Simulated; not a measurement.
Start of a relaxation of (BeTe)7/(HgS)7 zinc blende (110) superlattice on BeTe (HgS held in this type, which need not be the stable form):

```
CELL_PARAMETERS angstrom
      4.00514     0.00000     0.00000
      0.00000     5.66318     0.00000
      0.00000     0.00000    29.50962
ATOMIC_POSITIONS crystal
  Be 0.00000 0.00000 0.00000
  Te 0.50000 0.25000 0.00000
  Be 0.50000 0.50000 0.06786
  Te 0.00000 0.75000 0.06786
  Be 0.00000 0.00000 0.13572
  Te 0.50000 0.25000 0.13572
  Be 0.50000 0.50000 0.20358
  Te 0.00000 0.75000 0.20358
  Be 0.00000 0.00000 0.27145
  Te 0.50000 0.25000 0.27145
  Be 0.50000 0.50000 0.33931
  Te 0.00000 0.75000 0.33931
  Be 0.00000 0.00000 0.40717
  Te 0.50000 0.25000 0.40717
  Hg 0.50000 0.50000 0.47860
  S  0.00000 0.75000 0.47860
  Hg 0.00000 0.00000 0.55359
  S  0.50000 0.25000 0.55359
  Hg 0.50000 0.50000 0.62859
  S  0.00000 0.75000 0.62859
  Hg 0.00000 0.00000 0.70358
  S  0.50000 0.25000 0.70358
  Hg 0.50000 0.50000 0.77858
  S  0.00000 0.75000 0.77858
  Hg 0.00000 0.00000 0.85358
  S  0.50000 0.25000 0.85358
  Hg 0.50000 0.50000 0.92857
  S  0.00000 0.75000 0.92857
```

These are PBE (plane waves to 420 eV, PAW) values and carry that method's errors. No spin–orbit coupling. Its k-point mesh 8×6×1, Fermi–Dirac width 0.01 eV.

Held fixed: cell quantities a, b, angles; free forces relaxed under 0.02 eV/Å.

What does it relax into, and how much energy is released?

The energy falls by 1.837 eV, and the end has space group Pmm2, which the start had and the run cannot lower.

```
CELL_PARAMETERS angstrom
      4.00514     0.00000     0.00000
      0.00000     5.66318     0.00000
      0.00000     0.00000    29.46396
ATOMIC_POSITIONS crystal
  Be 0.00000 0.96349 0.99552
  Te 0.50000 0.20544 0.00376
  Be 0.50000 0.46577 0.06910
  Te 0.00000 0.71361 0.06624
  Be 0.00000 0.96330 0.13496
  Te 0.50000 0.21335 0.13616
  Be 0.50000 0.46396 0.20358
  Te 0.00000 0.71389 0.20358
  Be 0.00000 0.96330 0.27221
  Te 0.50000 0.21335 0.27101
  Be 0.50000 0.46577 0.33807
  Te 0.00000 0.71361 0.34093
  Be 0.00000 0.96349 0.41165
  Te 0.50000 0.20544 0.40341
  Hg 0.50000 0.51134 0.47605
  S  0.00000 0.79850 0.47396
  Hg 0.00000 0.02772 0.55004
  S  0.50000 0.30604 0.55351
  Hg 0.50000 0.52617 0.62926
  S  0.00000 0.80710 0.62680
  Hg 0.00000 0.01742 0.70358
  S  0.50000 0.30107 0.70358
  Hg 0.50000 0.52617 0.77791
  S  0.00000 0.80710 0.78037
  Hg 0.00000 0.02772 0.85713
  S  0.50000 0.30604 0.85366
  Hg 0.50000 0.51134 0.93112
  S  0.00000 0.79850 0.93321
```
